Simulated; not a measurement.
1T (CdI2-type) CoBr2, treated with PBE (plane waves, PAW).

Settings: plane-wave cutoff 520 eV, spin-polarised with parallel moments, scalar-relativistic PAW data made under PBE.

Computed at the level's own relaxed cell.

### Question
What does this level give for the equilibrium volume per atom, lattice parameter a and c axis length?

### Answer

equilibrium volume per atom: 28.84 Å³/atom
lattice parameter a: 3.752 Å
c axis length: 7.097 Å

Note: the magnetic order was assumed, not searched for or taken from measurement; for a layered or molecular solid the relaxed cell lies over 5 % above the published volume, where the minimum can be shallow; the cell comes from a level without a dispersion term, which matters for the spacing of layers, chains or molecules; the volume lies 20 % above that of the published cell.

Computing time: about 30 core-minutes (a rough figure).
